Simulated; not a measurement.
## (Si)7/(Ge)7 zinc blende (110) superlattice on Ge (the substrate's cell is 0.3 % off cubic on its mesh, so the two in-plane strains differ)

A (110) superlattice of 7 layers of Si and 7 of Ge (both in the zinc blende type), in-plane lattice that of Ge; the cell holds Si14Ge14; the substrate's cell, relaxed on its own mesh, departs from cubic by 0.3 %. Offsets are the edge of Ge less that of Si.

Values marked by level come from PBE (plane waves to 420 eV, PAW); HSE06 (plane waves to 420 eV, PAW); HSE06 with spin-orbit coupling (plane waves to 420 eV, PAW). Geometries and values that name no level are of the first. Values not marked SOC have no spin–orbit coupling; PBE gaps are too small against experiment. Its k-point mesh 8×6×1, Fermi–Dirac width 0.01 eV. HSE06 ran on meshes of its own (4×3×1, 5×4×5, 4×3×5, 4×3×4); its edges and gaps are taken over the mesh and over extra points off it, mostly where PBE has its edges.

* **period**: 27.52 Å
* **in-plane lattice vector**: 4.078 Å
* **strain of bulk Si held on this lattice, in plane and along the normal**: +5.42 and +5.13 %, then -1.89 %
* **PBE gap of the superlattice over the mesh and listed points off it**: 0.14 eV
* **HSE06 gap of the superlattice over the mesh and listed points off it**: 0.65 eV
* **HSE06+SOC gap of the superlattice over the mesh and listed points off it**: 0.59 eV
* **valence offset with the HSE06 line-up**: +0.35 eV
* **conduction offset with the HSE06 line-up**: -0.18 eV
* **valence offset (HSE06+SOC)**: +0.44 eV
* **conduction offset (HSE06+SOC)**: -0.17 eV
* **alignment (HSE06+SOC)**: type I (straddling)

```xyz
28
Lattice="4.0776 0.0000 0.0000 0.0000 5.7506 0.0000 0.0000 0.0000 27.5223" Properties=species:S:1:pos:R:3 pbc="T T T"
Si     0.0000     0.0359    -0.0286
Si     2.0388     1.4018    -0.0286
Si     2.0388     2.9004     1.8429
Si     0.0000     4.2879     1.8429
Si     0.0000     0.0177     3.7364
Si     2.0388     1.4199     3.7364
Si     2.0388     2.8938     5.6340
Si     0.0000     4.2945     5.6340
Si     0.0000     0.0177     7.5315
Si     2.0388     1.4199     7.5315
Si     2.0388     2.9004     9.4250
Si     0.0000     4.2879     9.4250
Si     0.0000     0.0359    11.2965
Si     2.0388     1.4018    11.2965
Ge     2.0388     2.8597    13.2619
Ge     0.0000     4.3286    13.2619
Ge     0.0000    -0.0048    15.3178
Ge     2.0388     1.4425    15.3178
Ge     2.0388     2.8753    17.3578
Ge     0.0000     4.3130    17.3578
Ge     0.0000     0.0001    19.3951
Ge     2.0388     1.4376    19.3951
Ge     2.0388     2.8753    21.4324
Ge     0.0000     4.3130    21.4324
Ge     0.0000    -0.0048    23.4724
Ge     2.0388     1.4425    23.4724
Ge     2.0388     2.8597    25.5283
Ge     0.0000     4.3286    25.5283
```
